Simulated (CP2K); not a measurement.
# Several settings converged on a (110) slab of InSb (cut from a parent of space group no. 216; 8 atoms in the cell)

```xyz
8
Lattice="6.4606 0.0000 0.0000 0.0000 4.5683 0.0000 0.0000 0.0000 20.8524" Properties=species:S:1:pos:R:3 pbc="T T T"
In     0.0000     1.1421     9.2841
In     3.2303     3.4262     7.0000
In     0.0000     1.1421    13.8524
In     3.2303     3.4262    11.5683
Sb     1.6151     1.1421     7.0000
Sb     4.8454     3.4262     9.2841
Sb     1.6151     1.1421    11.5683
Sb     4.8454     3.4262    13.8524
```

Base method: LDA (Pade form), GPW, DZVP-MOLOPT-SR-GTH basis, GTH-PADE potentials (GTH_POTENTIALS) run with CP2K.

Base settings: CUTOFF = 500 Ry; REL_CUTOFF = 50 Ry; SMEAR/METHOD = FERMI_DIRAC; ELECTRONIC_TEMPERATURE = 116.05 K; KPOINTS/SCHEME = MONKHORST-PACK 2 3 1; GAMMA_CENTERED = T; XC_FUNCTIONAL = PADE; In/BASIS_SET = DZVP-MOLOPT-SR-GTH-q13; In/POTENTIAL = GTH-PADE-q13; Sb/BASIS_SET = DZVP-MOLOPT-SR-GTH-q5.

**The vacuum**

The mesh stays at the base's, so the ladder's end is converged at best in this setting alone.

Only quantities that move along the ladder and can be compared are tabulated; forces are left out, as grid noise moves with the cell; the gap is left out on so coarse a mesh.

```tsv
vacuum between outermost atoms (Å)	free energy less the last step's (meV/atom)
3.0	-135.25
4.0	-17.48
5.0	3.13
6.0	2.02
7.0	0.70
8.0	0.19
10.0	-0.01
12.0	0.00
14.0	0.00
17.0	0.00
20.0	0.00
25.0	0.00
30.0	0.00
```

Smallest vacuum between outermost atoms (Å) that holds the free energy within 5 meV/atom of the last step, with all finer ones: 5.0; the step before is off by 17 meV/atom.

**The k-point mesh**

Moved along: GAMMA_CENTERED.

Only quantities that move along the ladder and can be compared are tabulated.

```tsv
KPOINTS/SCHEME	free energy less the last step's (meV/atom)	largest difference of a force vector from the last step's (eV/Å)
MONKHORST-PACK 1 2 1	124.24	0.470
MONKHORST-PACK 2 2 1	137.23	0.264
MONKHORST-PACK 2 3 1	38.85	0.067
MONKHORST-PACK 3 4 1	13.36	0.044
MONKHORST-PACK 3 5 1	6.02	0.029
MONKHORST-PACK 4 5 1	4.08	0.023
MONKHORST-PACK 5 6 1	1.53	0.014
MONKHORST-PACK 5 7 1	0.54	0.009
MONKHORST-PACK 6 9 1	0.12	0.002
MONKHORST-PACK 7 10 1	0.09	0.001
MONKHORST-PACK 8 12 1	0.00	0.001
MONKHORST-PACK 10 14 1	0.00	0.000
```

Coarsest KPOINTS/SCHEME that holds the forces within 0.01 eV/Å of the last step, with all finer ones: MONKHORST-PACK 5 7 1; the step before is off by 0.014 eV/Å.

Coarsest KPOINTS/SCHEME that holds the free energy within 5 meV/atom of the last step, with all finer ones: MONKHORST-PACK 4 5 1; the step before is off by 6.0 meV/atom.

On the base run: the starting cell has typed, rounded lattice constants, without a prior relaxation at this level. The slab is cut from that crystal, and its faces are unrelaxed. Its lattice was rescaled by up to half a per cent. Values carry the incompleteness of an atom-centred basis.

Left out of this page: 1 run of the series outside the window shown, repeating another row's setting, or not comparable.
